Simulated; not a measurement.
End structure of the (111) surface of fcc Ni, ferromagnetic in its 1x1 cell, outermost plane spacing 2.03 Å in the ideal cut:

```yaml
crystal:
  lattice:
    - [2.48857, 0.00000, 0.00000]
    - [-1.24429, 2.15517, 0.00000]
    - [0.00000, 0.00000, 34.50000]
  atoms:
    - { symbol: Ni, position: [0.33333, 0.66667, 0.23568] }
    - { symbol: Ni, position: [0.66667, 0.33333, 0.29379] }
    - { symbol: Ni, position: [0.00000, 0.00000, 0.35267] }
    - { symbol: Ni, position: [0.33333, 0.66667, 0.41161] }
    - { symbol: Ni, position: [0.66667, 0.33333, 0.47054] }
    - { symbol: Ni, position: [0.00000, 0.00000, 0.52946] }
    - { symbol: Ni, position: [0.33333, 0.66667, 0.58839] }
    - { symbol: Ni, position: [0.66667, 0.33333, 0.64733] }
    - { symbol: Ni, position: [0.00000, 0.00000, 0.70621] }
    - { symbol: Ni, position: [0.33333, 0.66667, 0.76432] }
```

Slab: 10 atoms, 18.3 Å thick at the start; k 17x17x1, smearing 0.1 eV, dipole-corrected; all atoms relaxed; held to the start's symmetry, so lower structures may exist; spin-polarised, no spin-orbit, no U.

**Question.** What is the computed surface energy (mean of both faces) (PBE)?

**Answer.** 1.95 J/m²

**Question.** What is the computed work function of the top face (PBE)?

**Answer.** 5.06 eV
